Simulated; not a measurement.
## A computed series for AlN: pressure series

Start from AlN in the zinc blende structure (space group F-43m, No. 216; a = 4.370 Å).

Cell and atoms are relaxed at each pressure.

All numbers come from an electronic-structure code, r2SCAN, PAW, cutoff 500 eV, no SOC.

```json
[
 {"case": "base", "smallest direct gap": "4.84 eV", "lattice parameter a": "4.370 Å", "band gap": "3.94 eV"},
 {"case": "pressure −2 GPa", "smallest direct gap": "4.75 eV", "lattice parameter a": "[?]", "band gap": "3.93 eV"},
 {"case": "pressure −1 GPa", "smallest direct gap": "4.80 eV", "lattice parameter a": "[?]", "band gap": "3.94 eV"},
 {"case": "pressure 0.3 GPa", "smallest direct gap": "4.85 eV", "lattice parameter a": "4.368 Å", "band gap": "3.94 eV"},
 {"case": "pressure 0.7 GPa", "smallest direct gap": "4.87 eV", "lattice parameter a": "4.365 Å", "band gap": "3.94 eV"},
 {"case": "pressure 1.5 GPa", "smallest direct gap": "4.91 eV", "lattice parameter a": "4.360 Å", "band gap": "3.95 eV"},
 {"case": "pressure 3 GPa", "smallest direct gap": "4.97 eV", "lattice parameter a": "4.350 Å", "band gap": "3.95 eV"},
 {"case": "pressure 5 GPa", "smallest direct gap": "5.06 eV", "lattice parameter a": "4.337 Å", "band gap": "3.96 eV"},
 {"case": "pressure 7.5 GPa", "smallest direct gap": "5.16 eV", "lattice parameter a": "4.321 Å", "band gap": "3.97 eV"},
 {"case": "pressure 10 GPa", "smallest direct gap": "5.25 eV", "lattice parameter a": "4.306 Å", "band gap": "3.98 eV"}
]
```

**Question.** What belongs in the blanks?

**Answer.** 
- pressure −2 GPa, lattice parameter a: 4.384 Å
- pressure −1 GPa, lattice parameter a: 4.377 Å

Load acts through the strain it causes; cell and atoms are relaxed under it. Whether these cells are dynamically stable was not tested. Tetrahedral semiconductors of this kind turn to denser phases somewhere between about 1 and 50 GPa; those were not computed, so compressed cells here can lie past the real transition. This is not the structure that AlN has at room temperature and ambient pressure.
